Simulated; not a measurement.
Starting geometry of a relaxation of a model of amorphous Si16O36 on diamond (111), as a relaxation without the moments of this run left it. It is a model cell: composition and starting density were chosen by hand.

```yaml
crystal:
  lattice:
    - [7.57640, 0.00000, 0.00000]
    - [0.00000, 8.74847, 0.00000]
    - [0.00000, 0.00000, 22.51112]
  atoms:
    - { symbol: C, position: [0.15556, 0.08064, 0.01942] }
    - { symbol: C, position: [0.98378, 0.32798, 0.01191] }
    - { symbol: C, position: [0.15882, 0.57801, 0.01880] }
    - { symbol: C, position: [0.98762, 0.82942, 0.01895] }
    - { symbol: C, position: [0.49175, 0.07861, 0.02070] }
    - { symbol: C, position: [0.32905, 0.32746, 0.00889] }
    - { symbol: C, position: [0.49569, 0.58042, 0.01121] }
    - { symbol: C, position: [0.31512, 0.83222, 0.00945] }
    - { symbol: C, position: [0.81926, 0.08441, 0.01301] }
    - { symbol: C, position: [0.66834, 0.32847, 0.01714] }
    - { symbol: C, position: [0.82548, 0.57604, 0.01307] }
    - { symbol: C, position: [0.65432, 0.82409, 0.00982] }
    - { symbol: C, position: [0.99122, 0.99536, 0.03011] }
    - { symbol: C, position: [0.15624, 0.24659, 0.03080] }
    - { symbol: C, position: [0.99332, 0.49392, 0.03392] }
    - { symbol: C, position: [0.15313, 0.74492, 0.03280] }
    - { symbol: C, position: [0.32218, 0.99917, 0.03237] }
    - { symbol: C, position: [0.49598, 0.24521, 0.03392] }
    - { symbol: C, position: [0.32696, 0.49593, 0.03136] }
    - { symbol: C, position: [0.48781, 0.74589, 0.03400] }
    - { symbol: C, position: [0.65610, 0.99389, 0.03348] }
    - { symbol: C, position: [0.82709, 0.24606, 0.04181] }
    - { symbol: C, position: [0.66024, 0.49476, 0.03783] }
    - { symbol: C, position: [0.82407, 0.74545, 0.03386] }
    - { symbol: C, position: [0.99328, 0.99624, 0.10522] }
    - { symbol: C, position: [0.15984, 0.24827, 0.10395] }
    - { symbol: C, position: [0.99235, 0.49597, 0.10494] }
    - { symbol: C, position: [0.15815, 0.74567, 0.10505] }
    - { symbol: C, position: [0.32624, 0.99753, 0.10516] }
    - { symbol: C, position: [0.49369, 0.24678, 0.10501] }
    - { symbol: C, position: [0.32749, 0.49588, 0.10395] }
    - { symbol: C, position: [0.48989, 0.74721, 0.10353] }
    - { symbol: C, position: [0.65951, 0.99414, 0.10461] }
    - { symbol: C, position: [0.82777, 0.24548, 0.10751] }
    - { symbol: C, position: [0.65959, 0.49727, 0.10565] }
    - { symbol: C, position: [0.82377, 0.74495, 0.10459] }
    - { symbol: C, position: [0.99530, 0.16345, 0.12791] }
    - { symbol: C, position: [0.16041, 0.41393, 0.12670] }
    - { symbol: C, position: [0.99194, 0.66276, 0.12709] }
    - { symbol: C, position: [0.15934, 0.91329, 0.12677] }
    - { symbol: C, position: [0.32632, 0.16447, 0.12676] }
    - { symbol: C, position: [0.49337, 0.41365, 0.12748] }
    - { symbol: C, position: [0.32575, 0.66275, 0.12672] }
    - { symbol: C, position: [0.49256, 0.91298, 0.12710] }
    - { symbol: C, position: [0.65974, 0.16207, 0.12797] }
    - { symbol: C, position: [0.82682, 0.41354, 0.12867] }
    - { symbol: C, position: [0.65758, 0.66377, 0.12747] }
    - { symbol: C, position: [0.82615, 0.91188, 0.12685] }
    - { symbol: C, position: [0.99582, 0.16367, 0.19666] }
    - { symbol: C, position: [0.16134, 0.41437, 0.19621] }
    - { symbol: C, position: [0.99355, 0.66397, 0.19624] }
    - { symbol: C, position: [0.16073, 0.91410, 0.19641] }
    - { symbol: C, position: [0.32743, 0.16444, 0.19622] }
    - { symbol: C, position: [0.49382, 0.41430, 0.19656] }
    - { symbol: C, position: [0.32693, 0.66406, 0.19627] }
    - { symbol: C, position: [0.49324, 0.91395, 0.19624] }
    - { symbol: C, position: [0.66003, 0.16327, 0.19644] }
    - { symbol: C, position: [0.82766, 0.41459, 0.19680] }
    - { symbol: C, position: [0.65939, 0.66468, 0.19633] }
    - { symbol: C, position: [0.82728, 0.91368, 0.19623] }
    - { symbol: C, position: [0.16195, 0.08103, 0.21932] }
    - { symbol: C, position: [0.99539, 0.33126, 0.21917] }
    - { symbol: C, position: [0.16105, 0.58112, 0.21904] }
    - { symbol: C, position: [0.99419, 0.83073, 0.21886] }
    - { symbol: C, position: [0.49371, 0.08068, 0.21905] }
    - { symbol: C, position: [0.32768, 0.33116, 0.21917] }
    - { symbol: C, position: [0.49371, 0.58121, 0.21930] }
    - { symbol: C, position: [0.32731, 0.83103, 0.21934] }
    - { symbol: C, position: [0.82793, 0.08075, 0.21887] }
    - { symbol: C, position: [0.66076, 0.33100, 0.21903] }
    - { symbol: C, position: [0.82677, 0.58145, 0.21900] }
    - { symbol: C, position: [0.66009, 0.83083, 0.21912] }
    - { symbol: C, position: [0.16317, 0.08180, 0.28860] }
    - { symbol: C, position: [0.99606, 0.33215, 0.28804] }
    - { symbol: C, position: [0.16186, 0.58193, 0.28828] }
    - { symbol: C, position: [0.99531, 0.83167, 0.28793] }
    - { symbol: C, position: [0.49503, 0.08150, 0.28778] }
    - { symbol: C, position: [0.32932, 0.33172, 0.28874] }
    - { symbol: C, position: [0.49503, 0.58212, 0.28893] }
    - { symbol: C, position: [0.32829, 0.83226, 0.28872] }
    - { symbol: C, position: [0.82876, 0.08192, 0.28753] }
    - { symbol: C, position: [0.66155, 0.33176, 0.28781] }
    - { symbol: C, position: [0.82788, 0.58220, 0.28793] }
    - { symbol: C, position: [0.66098, 0.83183, 0.28819] }
    - { symbol: C, position: [0.99573, 0.99880, 0.30946] }
    - { symbol: C, position: [0.16275, 0.24858, 0.31051] }
    - { symbol: C, position: [0.99470, 0.49948, 0.31028] }
    - { symbol: C, position: [0.16214, 0.74891, 0.31139] }
    - { symbol: C, position: [0.33044, 0.99941, 0.31208] }
    - { symbol: C, position: [0.49664, 0.24726, 0.31057] }
    - { symbol: C, position: [0.32928, 0.49843, 0.31067] }
    - { symbol: C, position: [0.49410, 0.74941, 0.31176] }
    - { symbol: C, position: [0.66148, 0.99886, 0.31005] }
    - { symbol: C, position: [0.82890, 0.24964, 0.30988] }
    - { symbol: C, position: [0.66214, 0.49852, 0.31005] }
    - { symbol: C, position: [0.82823, 0.74886, 0.30973] }
    - { symbol: C, position: [0.99724, 0.00038, 0.38139] }
    - { symbol: C, position: [0.16434, 0.25070, 0.38542] }
    - { symbol: C, position: [0.99982, 0.49810, 0.37954] }
    - { symbol: C, position: [0.16419, 0.74956, 0.38040] }
    - { symbol: C, position: [0.33364, 0.00056, 0.38192] }
    - { symbol: C, position: [0.50082, 0.25080, 0.38040] }
    - { symbol: C, position: [0.33168, 0.49671, 0.38428] }
    - { symbol: C, position: [0.49920, 0.74803, 0.38256] }
    - { symbol: C, position: [0.66820, 0.99792, 0.37912] }
    - { symbol: C, position: [0.83508, 0.24876, 0.37890] }
    - { symbol: C, position: [0.66391, 0.50006, 0.38389] }
    - { symbol: C, position: [0.82895, 0.74959, 0.38237] }
    - { symbol: C, position: [0.99988, 0.16517, 0.39463] }
    - { symbol: C, position: [0.16501, 0.41621, 0.39689] }
    - { symbol: C, position: [0.99761, 0.66461, 0.40178] }
    - { symbol: C, position: [0.16570, 0.91869, 0.40336] }
    - { symbol: C, position: [0.33610, 0.16878, 0.40615] }
    - { symbol: C, position: [0.49964, 0.41577, 0.39620] }
    - { symbol: C, position: [0.32857, 0.66677, 0.40620] }
    - { symbol: C, position: [0.50280, 0.91608, 0.40497] }
    - { symbol: C, position: [0.67175, 0.16530, 0.40188] }
    - { symbol: C, position: [0.83500, 0.41415, 0.40359] }
    - { symbol: C, position: [0.66579, 0.66496, 0.39716] }
    - { symbol: C, position: [0.83343, 0.91523, 0.39468] }
    - { symbol: Si, position: [0.16132, 0.77991, 0.50658] }
    - { symbol: Si, position: [0.47152, 0.05716, 0.84390] }
    - { symbol: Si, position: [0.90617, 0.53044, 0.51340] }
    - { symbol: Si, position: [0.58841, 0.61024, 0.93064] }
    - { symbol: Si, position: [0.28304, 0.56921, 0.84660] }
    - { symbol: Si, position: [0.23795, 0.43983, 0.71383] }
    - { symbol: Si, position: [0.65833, 0.04651, 0.63141] }
    - { symbol: Si, position: [0.83995, 0.76110, 0.58872] }
    - { symbol: Si, position: [0.98345, 0.17339, 0.70967] }
    - { symbol: Si, position: [0.38164, 0.32094, 0.92511] }
    - { symbol: Si, position: [0.14582, 0.62222, 0.60964] }
    - { symbol: Si, position: [0.80370, 0.31546, 0.94232] }
    - { symbol: Si, position: [0.52399, 0.09111, 0.49891] }
    - { symbol: Si, position: [0.18684, 0.86480, 0.88334] }
    - { symbol: Si, position: [0.36771, 0.14026, 0.71650] }
    - { symbol: Si, position: [0.87716, 0.10490, 0.84604] }
    - { symbol: O, position: [0.34833, 0.90756, 0.83831] }
    - { symbol: O, position: [0.26847, 0.56632, 0.66262] }
    - { symbol: O, position: [0.91198, 0.12515, 0.77442] }
    - { symbol: O, position: [0.27699, 0.52055, 0.77724] }
    - { symbol: O, position: [0.41553, 0.15846, 0.78645] }
    - { symbol: O, position: [0.26363, 0.74101, 0.57000] }
    - { symbol: O, position: [0.57871, 0.39709, 0.91010] }
    - { symbol: O, position: [0.56434, 0.11249, 0.56908] }
    - { symbol: O, position: [0.97319, 0.84766, 0.54390] }
    - { symbol: O, position: [0.16912, 0.07748, 0.69989] }
    - { symbol: O, position: [0.23833, 0.41901, 0.88760] }
    - { symbol: O, position: [0.31931, 0.67081, 0.46790] }
    - { symbol: O, position: [0.64650, 0.80067, 0.94762] }
    - { symbol: O, position: [0.06882, 0.49317, 0.55918] }
    - { symbol: O, position: [0.02727, 0.98745, 0.87454] }
    - { symbol: O, position: [0.68053, 0.02514, 0.84620] }
    - { symbol: O, position: [0.96591, 0.68938, 0.64105] }
    - { symbol: O, position: [0.81127, 0.55271, 0.94858] }
    - { symbol: O, position: [0.47676, 0.63777, 0.86820] }
    - { symbol: O, position: [0.87868, 0.28102, 0.87299] }
    - { symbol: O, position: [0.75127, 0.61539, 0.55079] }
    - { symbol: O, position: [0.84590, 0.40310, 0.46642] }
    - { symbol: O, position: [0.69246, 0.86818, 0.61689] }
    - { symbol: O, position: [0.29361, 0.84073, 0.94751] }
    - { symbol: O, position: [0.38688, 0.31582, 0.69413] }
    - { symbol: O, position: [0.39689, 0.14452, 0.90398] }
    - { symbol: O, position: [0.51663, 0.91699, 0.46880] }
    - { symbol: O, position: [0.15881, 0.93294, 0.46493] }
    - { symbol: O, position: [0.51135, 0.03647, 0.68294] }
    - { symbol: O, position: [0.04232, 0.35606, 0.70973] }
    - { symbol: O, position: [0.99654, 0.66305, 0.46596] }
    - { symbol: O, position: [0.83525, 0.13691, 0.65660] }
    - { symbol: O, position: [0.12776, 0.69446, 0.86082] }
    - { symbol: O, position: [0.34889, 0.18049, 0.47002] }
    - { symbol: O, position: [0.80103, 0.11471, 0.95291] }
    - { symbol: O, position: [0.69202, 0.16400, 0.46384] }
```

Method: PBE, scalar-relativistic without spin-orbit coupling (plane waves to 420 eV, PAW). Sampling: a 2×2×1 Γ-centred mesh; Fermi-Dirac width 0.01 eV; collinear spin, started from moments on atoms (at the end a net moment of 2.0 μB, with unpaired spins of both signs, a broken-symmetry state; no other order was tried). The cell may change along c alone.

Bonds are counted up to C-C 1.78 Å, C-Si 2.19 Å, C-O 1.70 Å, Si-Si 2.60 Å, Si-O 2.22 Å, O-O 1.58 Å. Two cations that share two anions don't count as bonded, nor two that share one unless they lie closer than C-C 1.63 Å, C-Si 2.00 Å, Si-Si 2.38 Å.

Question: What does the relaxation do?

Answer: The energy falls by 2 meV/atom in 7 steps, and the largest force component goes from 0.97 to 0.026 eV/Å. Self-consistency was reached. The volume changes by -0.1 %, to 1491.3 Å³ (the energy change holds a step of up to some meV/atom where a fresh plane-wave basis is taken at the new cell). Stress components of up to 2.5 GPa stay. Mean coordination at one set of cut-offs (metal atoms count anions alone where O, N, F or Cl are present; crystal and film together): C 3.92 to 3.92, Si 4.25 to 4.25, O 2.08 to 2.08.

Question: How do the atoms move (Å, apart from the cell's own change and a common shift)?

Answer: 
```json
[
 {"atom": "O158", "dx": "-0.05", "dy": "0.03", "dz": "0.00"},
 {"atom": "C109", "dx": "-0.01", "dy": "0.00", "dz": "0.05"},
 {"atom": "C98", "dx": "0.00", "dy": "-0.01", "dz": "-0.05"},
 {"atom": "C107", "dx": "0.00", "dy": "-0.01", "dz": "-0.05"},
 {"atom": "C13", "dx": "0.00", "dy": "0.00", "dz": "0.05"},
 {"atom": "C120", "dx": "-0.01", "dy": "0.01", "dz": "0.04"},
 {"atom": "C16", "dx": "0.01", "dy": "0.00", "dz": "0.03"},
 {"atom": "C103", "dx": "-0.01", "dy": "0.01", "dz": "-0.03"},
 {"atom": "C3", "dx": "0.00", "dy": "0.00", "dz": "-0.03"},
 {"atom": "C114", "dx": "-0.01", "dy": "0.01", "dz": "0.03"},
 {"atom": "O172", "dx": "-0.03", "dy": "0.01", "dz": "0.01"},
 {"atom": "C97", "dx": "0.00", "dy": "0.00", "dz": "-0.03"},
 {"atom": "C108", "dx": "0.00", "dy": "0.00", "dz": "-0.03"},
 {"atom": "C4", "dx": "0.01", "dy": "-0.01", "dz": "-0.03"},
 {"atom": "Si133", "dx": "-0.03", "dy": "0.01", "dz": "0.00"},
 {"atom": "O170", "dx": "-0.03", "dy": "0.00", "dz": "0.00"},
 {"atom": "O148", "dx": "-0.03", "dy": "-0.01", "dz": "-0.01"},
 {"atom": "Si123", "dx": "-0.02", "dy": "0.01", "dz": "0.00"},
 {"atom": "O167", "dx": "-0.02", "dy": "0.01", "dz": "0.00"},
 {"atom": "O144", "dx": "-0.02", "dy": "0.01", "dz": "0.01"},
 {"atom": "O163", "dx": "-0.02", "dy": "0.01", "dz": "0.01"},
 {"atom": "O164", "dx": "-0.02", "dy": "0.00", "dz": "-0.01"},
 {"atom": "O162", "dx": "0.02", "dy": "-0.01", "dz": "0.02"},
 {"atom": "C119", "dx": "-0.02", "dy": "0.00", "dz": "0.02"},
 {"atom": "O147", "dx": "0.01", "dy": "-0.01", "dz": "-0.02"},
 {"atom": "O157", "dx": "-0.02", "dy": "0.01", "dz": "0.01"},
 {"atom": "C14", "dx": "0.01", "dy": "0.00", "dz": "-0.02"},
 {"atom": "O171", "dx": "0.02", "dy": "-0.01", "dz": "0.01"},
 {"atom": "O150", "dx": "-0.02", "dy": "0.00", "dz": "-0.01"},
 {"atom": "C110", "dx": "-0.01", "dy": "0.00", "dz": "0.02"},
 {"atom": "Si121", "dx": "-0.02", "dy": "0.00", "dz": "-0.01"},
 {"atom": "C105", "dx": "-0.01", "dy": "0.00", "dz": "0.01"},
 {"atom": "C118", "dx": "-0.01", "dy": "0.01", "dz": "-0.01"},
 {"atom": "C115", "dx": "-0.01", "dy": "0.00", "dz": "-0.01"},
 {"atom": "C112", "dx": "-0.01", "dy": "0.00", "dz": "-0.01"},
 {"atom": "C86", "dx": "0.01", "dy": "0.00", "dz": "0.01"},
 {"atom": "C104", "dx": "-0.01", "dy": "0.01", "dz": "0.01"},
 {"atom": "C117", "dx": "-0.01", "dy": "0.01", "dz": "0.01"},
 {"atom": "O160", "dx": "0.00", "dy": "-0.01", "dz": "0.01"},
 {"atom": "C29", "dx": "0.00", "dy": "0.00", "dz": "0.02"},
 {"atom": "C113", "dx": "-0.01", "dy": "0.00", "dz": "-0.01"},
 {"atom": "O142", "dx": "-0.01", "dy": "0.00", "dz": "-0.01"},
 {"atom": "O137", "dx": "0.01", "dy": "-0.01", "dz": "0.01"},
 {"atom": "Si130", "dx": "0.01", "dy": "0.00", "dz": "-0.01"},
 {"atom": "C9", "dx": "0.01", "dy": "0.00", "dz": "0.01"},
 {"atom": "O138", "dx": "-0.01", "dy": "0.00", "dz": "-0.01"},
 {"atom": "O143", "dx": "0.01", "dy": "-0.01", "dz": "-0.01"},
 {"atom": "Si131", "dx": "-0.01", "dy": "0.00", "dz": "-0.01"},
 {"atom": "C106", "dx": "-0.01", "dy": "0.00", "dz": "0.01"},
 {"atom": "C111", "dx": "-0.01", "dy": "0.00", "dz": "-0.01"},
 {"atom": "Si127", "dx": "-0.01", "dy": "0.01", "dz": "0.00"},
 {"atom": "O141", "dx": "-0.01", "dy": "0.00", "dz": "0.01"},
 {"atom": "Si132", "dx": "0.01", "dy": "0.00", "dz": "0.00"},
 {"atom": "C5", "dx": "0.00", "dy": "0.00", "dz": "0.01"},
 {"atom": "O156", "dx": "0.01", "dy": "-0.01", "dz": "0.00"},
 {"atom": "C18", "dx": "0.00", "dy": "0.00", "dz": "-0.01"},
 {"atom": "C8", "dx": "0.01", "dy": "-0.01", "dz": "0.01"},
 {"atom": "Si128", "dx": "-0.01", "dy": "0.01", "dz": "0.01"},
 {"atom": "O159", "dx": "-0.01", "dy": "0.01", "dz": "0.01"},
 {"atom": "C116", "dx": "-0.01", "dy": "0.00", "dz": "0.00"},
 {"atom": "C95", "dx": "0.01", "dy": "0.00", "dz": "0.00"},
 {"atom": "O165", "dx": "0.00", "dy": "0.00", "dz": "0.01"},
 {"atom": "O145", "dx": "-0.01", "dy": "0.01", "dz": "0.00"},
 {"atom": "Si134", "dx": "0.00", "dy": "-0.01", "dz": "0.00"},
 {"atom": "C36", "dx": "0.01", "dy": "0.00", "dz": "-0.01"},
 {"atom": "C28", "dx": "0.01", "dy": "0.01", "dz": "0.00"},
 {"atom": "C31", "dx": "0.00", "dy": "0.00", "dz": "-0.01"},
 {"atom": "C85", "dx": "0.01", "dy": "0.00", "dz": "0.01"},
 {"atom": "C102", "dx": "-0.01", "dy": "0.00", "dz": "0.01"},
 {"atom": "C96", "dx": "0.01", "dy": "-0.01", "dz": "0.01"},
 {"atom": "Si136", "dx": "0.01", "dy": "-0.01", "dz": "-0.01"},
 {"atom": "C83", "dx": "0.01", "dy": "0.00", "dz": "-0.01"},
 {"atom": "C99", "dx": "-0.01", "dy": "0.00", "dz": "0.00"},
 {"atom": "C100", "dx": "-0.01", "dy": "0.00", "dz": "-0.01"},
 {"atom": "C93", "dx": "0.01", "dy": "0.00", "dz": "0.01"},
 {"atom": "Si122", "dx": "0.01", "dy": "-0.01", "dz": "0.01"},
 {"atom": "O151", "dx": "0.01", "dy": "-0.01", "dz": "0.00"},
 {"atom": "O140", "dx": "0.00", "dy": "0.01", "dz": "-0.01"},
 {"atom": "C94", "dx": "0.01", "dy": "0.00", "dz": "0.01"},
 {"atom": "C79", "dx": "0.01", "dy": "0.00", "dz": "-0.01"},
 {"atom": "O168", "dx": "-0.01", "dy": "0.01", "dz": "0.00"},
 {"atom": "C6", "dx": "0.01", "dy": "0.00", "dz": "-0.01"},
 {"atom": "C1", "dx": "0.01", "dy": "0.00", "dz": "0.00"},
 {"atom": "Si135", "dx": "0.00", "dy": "0.00", "dz": "0.01"},
 {"atom": "C24", "dx": "0.00", "dy": "0.00", "dz": "-0.01"},
 {"atom": "Si125", "dx": "0.00", "dy": "0.00", "dz": "-0.01"},
 {"atom": "C77", "dx": "0.01", "dy": "0.00", "dz": "0.01"},
 {"atom": "Si126", "dx": "0.00", "dy": "0.00", "dz": "-0.01"},
 {"atom": "C27", "dx": "0.00", "dy": "0.00", "dz": "-0.01"},
 {"atom": "O169", "dx": "0.00", "dy": "-0.01", "dz": "0.00"},
 {"atom": "C40", "dx": "0.00", "dy": "0.00", "dz": "0.01"},
 {"atom": "C71", "dx": "0.01", "dy": "0.00", "dz": "0.00"},
 {"atom": "C47", "dx": "0.01", "dy": "0.00", "dz": "0.00"},
 {"atom": "C74", "dx": "0.01", "dy": "0.00", "dz": "0.00"},
 {"atom": "C87", "dx": "0.01", "dy": "-0.01", "dz": "0.00"},
 {"atom": "C17", "dx": "0.01", "dy": "0.00", "dz": "0.00"},
 {"atom": "C82", "dx": "0.01", "dy": "0.00", "dz": "0.00"},
 {"atom": "C38", "dx": "0.00", "dy": "0.00", "dz": "-0.01"},
 {"atom": "C90", "dx": "0.00", "dy": "0.01", "dz": "0.01"},
 {"atom": "C30", "dx": "0.01", "dy": "0.00", "dz": "0.00"},
 {"atom": "C91", "dx": "0.00", "dy": "0.01", "dz": "0.00"},
 {"atom": "C59", "dx": "0.01", "dy": "0.00", "dz": "0.00"},
 {"atom": "C56", "dx": "0.01", "dy": "0.00", "dz": "0.01"},
 {"atom": "O155", "dx": "0.00", "dy": "-0.01", "dz": "0.00"},
 {"atom": "C26", "dx": "0.00", "dy": "-0.01", "dz": "0.00"},
 {"atom": "C39", "dx": "0.01", "dy": "0.00", "dz": "0.00"},
 {"atom": "O153", "dx": "-0.01", "dy": "0.01", "dz": "0.00"},
 {"atom": "C101", "dx": "-0.01", "dy": "0.00", "dz": "0.00"},
 {"atom": "O161", "dx": "0.00", "dy": "0.00", "dz": "0.01"},
 {"atom": "C55", "dx": "0.01", "dy": "0.00", "dz": "0.00"},
 {"atom": "O152", "dx": "0.01", "dy": "0.00", "dz": "0.00"},
 {"atom": "C81", "dx": "0.01", "dy": "0.00", "dz": "0.00"},
 {"atom": "C21", "dx": "0.01", "dy": "0.00", "dz": "0.00"},
 {"atom": "C75", "dx": "0.01", "dy": "0.00", "dz": "0.00"},
 {"atom": "Si129", "dx": "0.00", "dy": "0.00", "dz": "-0.01"},
 {"atom": "C51", "dx": "0.01", "dy": "0.00", "dz": "0.00"},
 {"atom": "C20", "dx": "0.01", "dy": "0.00", "dz": "0.00"},
 {"atom": "C65", "dx": "0.01", "dy": "0.00", "dz": "0.00"},
 {"atom": "C32", "dx": "0.01", "dy": "0.00", "dz": "0.00"},
 {"atom": "C78", "dx": "0.01", "dy": "0.00", "dz": "0.00"},
 {"atom": "C57", "dx": "0.01", "dy": "0.00", "dz": "0.00"},
 {"atom": "C67", "dx": "0.01", "dy": "0.00", "dz": "0.00"},
 {"atom": "C73", "dx": "0.01", "dy": "0.00", "dz": "0.00"},
 {"atom": "C50", "dx": "0.01", "dy": "0.00", "dz": "0.00"},
 {"atom": "C43", "dx": "0.01", "dy": "0.00", "dz": "0.00"},
 {"atom": "C69", "dx": "0.00", "dy": "0.00", "dz": "0.00"},
 {"atom": "C92", "dx": "0.01", "dy": "0.00", "dz": "0.00"},
 {"atom": "C53", "dx": "0.01", "dy": "0.00", "dz": "0.00"},
 {"atom": "C72", "dx": "0.01", "dy": "0.00", "dz": "0.00"},
 {"atom": "C54", "dx": "0.01", "dy": "0.00", "dz": "0.00"},
 {"atom": "C12", "dx": "0.01", "dy": "0.00", "dz": "0.00"},
 {"atom": "C61", "dx": "0.01", "dy": "0.00", "dz": "0.00"},
 {"atom": "C19", "dx": "0.01", "dy": "0.00", "dz": "0.00"},
 {"atom": "C42", "dx": "0.00", "dy": "0.00", "dz": "-0.01"},
 {"atom": "C62", "dx": "0.01", "dy": "0.00", "dz": "0.00"},
 {"atom": "C58", "dx": "0.01", "dy": "0.00", "dz": "0.00"},
 {"atom": "C52", "dx": "0.01", "dy": "0.00", "dz": "0.00"},
 {"atom": "C70", "dx": "0.01", "dy": "0.00", "dz": "0.00"},
 {"atom": "C66", "dx": "0.01", "dy": "0.00", "dz": "0.00"},
 {"atom": "C33", "dx": "0.00", "dy": "0.00", "dz": "0.01"},
 {"atom": "C84", "dx": "0.01", "dy": "0.00", "dz": "0.00"},
 {"atom": "C80", "dx": "0.01", "dy": "0.00", "dz": "0.00"},
 {"atom": "O154", "dx": "0.00", "dy": "0.00", "dz": "0.00"},
 {"atom": "C34", "dx": "0.00", "dy": "0.00", "dz": "0.00"},
 {"atom": "C68", "dx": "0.01", "dy": "0.00", "dz": "0.00"},
 {"atom": "C88", "dx": "0.00", "dy": "0.00", "dz": "-0.01"},
 {"atom": "C7", "dx": "0.00", "dy": "0.00", "dz": "0.00"},
 {"atom": "C49", "dx": "0.00", "dy": "0.00", "dz": "0.00"},
 {"atom": "C37", "dx": "0.00", "dy": "0.00", "dz": "0.01"},
 {"atom": "C63", "dx": "0.00", "dy": "0.00", "dz": "0.00"},
 {"atom": "C76", "dx": "0.00", "dy": "0.00", "dz": "0.00"},
 {"atom": "O166", "dx": "0.00", "dy": "0.00", "dz": "0.00"},
 {"atom": "O139", "dx": "0.00", "dy": "0.00", "dz": "0.00"},
 {"atom": "Si124", "dx": "0.00", "dy": "0.00", "dz": "0.00"},
 {"atom": "O149", "dx": "0.00", "dy": "0.00", "dz": "0.00"},
 {"atom": "C35", "dx": "0.00", "dy": "0.00", "dz": "0.00"},
 {"atom": "C2", "dx": "0.00", "dy": "0.00", "dz": "0.00"},
 {"atom": "C10", "dx": "0.01", "dy": "0.00", "dz": "0.00"},
 {"atom": "C41", "dx": "0.00", "dy": "0.00", "dz": "0.00"},
 {"atom": "C46", "dx": "0.01", "dy": "0.00", "dz": "0.00"},
 {"atom": "C45", "dx": "0.00", "dy": "0.00", "dz": "0.00"},
 {"atom": "C44", "dx": "0.00", "dy": "0.00", "dz": "0.00"},
 {"atom": "C25", "dx": "0.00", "dy": "0.00", "dz": "0.00"},
 {"atom": "C64", "dx": "0.00", "dy": "0.00", "dz": "0.00"},
 {"atom": "C48", "dx": "0.00", "dy": "0.00", "dz": "0.00"},
 {"atom": "C11", "dx": "0.00", "dy": "0.00", "dz": "0.00"},
 {"atom": "C22", "dx": "0.00", "dy": "0.00", "dz": "0.00"},
 {"atom": "O146", "dx": "0.00", "dy": "0.00", "dz": "0.00"},
 {"atom": "C60", "dx": "0.00", "dy": "0.00", "dz": "0.00"},
 {"atom": "C89", "dx": "0.00", "dy": "0.00", "dz": "0.00"},
 {"atom": "C23", "dx": "0.00", "dy": "0.00", "dz": "0.00"},
 {"atom": "C15", "dx": "0.00", "dy": "0.00", "dz": "0.00"}
]
```
